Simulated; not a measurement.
## Step by step: formation energy of CaC2 (I4/mmm) from the elements

Consider the formation energy of CaC2 (I4/mmm) from the elements. Reaction: 2 C (graphite) + Ca (fcc) → CaC2 (I4/mmm). Negative: the products are lower in energy. The value is per atom of the solid.

CaC2 (I4/mmm), 3 atoms in the cell; this is a cell whose start was taken from, or built on, an entry of a structure database, and that this text hasn't matched to a measured one. Conventional cell: a = b = 3.838 Å, c = 6.354 Å, α = β = γ = 90.00°.

Setting: static, neutral cells (PAW) whose structures rest at the PBE+D3(BJ) level. The program runs with its default PAW set. Other levels take these structures. The lattices are those relaxed with PBE+D3(BJ), so at other levels the solids can be strained, which adds to the spread.

Total energies of the cells in eV, at zero smearing width. They compare only within one column; the weights balance every element.

```
cell           atoms  weight    r2SCAN+D4          LDA
-------------  -----  ------  -----------  -----------
CaC2 (I4/mmm)      3      +2  -2325.58099  -2258.30327
C (graphite)       4      −1  -1006.96431   -971.91362
Ca (fcc)           1      −2  -1821.68896  -1772.59821
```

r2SCAN+D4: 2 × (-2325.58099) − (-1006.96431) − 2 × (-1821.68896) = -0.820 eV; dividing by 6 atoms gives -0.14 eV/atom.

LDA: 2 × (-2258.30327) − (-971.91362) − 2 × (-1772.59821) = 0.503 eV; dividing by 6 atoms gives 0.08 eV/atom.

What follows from the r2SCAN+D4 value: A formula unit of CaC2 has 3 atoms, so it forms with -0.1366 × 3 = -0.410 eV, or -39.6 kJ/mol at 96.485 kJ/mol per eV.
